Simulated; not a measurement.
A working input for LiCd3 (Fm-3m, 4 atoms in the cell) (DFT, PBEsol, plane waves, default PAW files made with PBE):

Input:
```yaml
crystal:
  lattice:
    - [0.00000000, 3.39671000, 3.39671000]
    - [3.39671000, 0.00000000, 3.39671000]
    - [3.39671000, 3.39671000, 0.00000000]
  atoms:
    - { symbol: Li, position_ang: [0.00000000, 0.00000000, 0.00000000] }
    - { symbol: Cd, position_ang: [1.69835500, 1.69835500, 1.69835500] }
    - { symbol: Cd, position_ang: [5.09506500, 5.09506500, 5.09506500] }
    - { symbol: Cd, position_ang: [3.39671000, 3.39671000, 3.39671000] }
kpoints:
  mp_grid:
    grid: [11, 11, 11]
hamiltonian:
  xc: pbesol
  pseudopotentials:
    kind: paw
scf:
  occupations:
    method: methfessel_paxton
    width: 0.1
output:
  forces: true
  eigenvalues: true
  stress: true
```

The run converged in 6 iterations: free energy E − TS (on the zero of these files) -24755.9065 eV; Fermi level (on the code's own zero) 12.40 eV; pressure -1.54 GPa. Each of these slips is then made, one at a time:

(1) The atoms' positions are scaled along with the cell (not shown in the diff), so their fractional coordinates stay the same.
```diff
-    - [0.00000000, 3.39671000, 3.39671000]
-    - [3.39671000, 0.00000000, 3.39671000]
-    - [3.39671000, 3.39671000, 0.00000000]
+    - [0.00000000, 6.41885200, 6.41885200]
+    - [6.41885200, 0.00000000, 6.41885200]
+    - [6.41885200, 6.41885200, 0.00000000]
```

(2)
```diff
-    method: methfessel_paxton
-    width: 0.1
+    method: fixed
```

(3)
```diff
+magnetization:
+  spin_orbit: true
```

Problem. How does each altered input end?

Solution. 
(1) Cell lengths in the wrong unit (bohr against Å). The run converged in 9 iterations without an error; against the sound input the free energy goes up by 1.48 eV/atom and the pressure goes from -1.54 to -0.27 GPa.

(2) An odd electron count with paired, fixed occupations. The program stopped before any SCF iteration.
```
Error: inconsistent input (scf.occupations.method, magnetization): a σ = 0 step fill (method: fixed, or a smearing width below the step floor) cannot realise an odd electron count (63) without a locked total moment — the per-k integer fill puts the same N_el/2 bands in each spin channel; set magnetization.spin_polarized: true with magnetization.spi [...]
```

(3) Spin-orbit coupling without the non-collinear switch. The program stopped before any SCF iteration, with the message: Error: inconsistent input (magnetization.spin_orbit, magnetization.noncollinear): true requires noncollinear: true — spin–orbit coupling acts on 2-spinor wavefunctions; set both flags.

The starting cell comes from a database of computed structures (which also holds hypothetical and non-ambient phases and stackings), without a prior relaxation at this level. The program's pressure includes its estimate of the finite-basis (Pulay) stress.

Left out of this page: 4 runs of the series outside the window shown, repeating another row's setting, or not comparable.
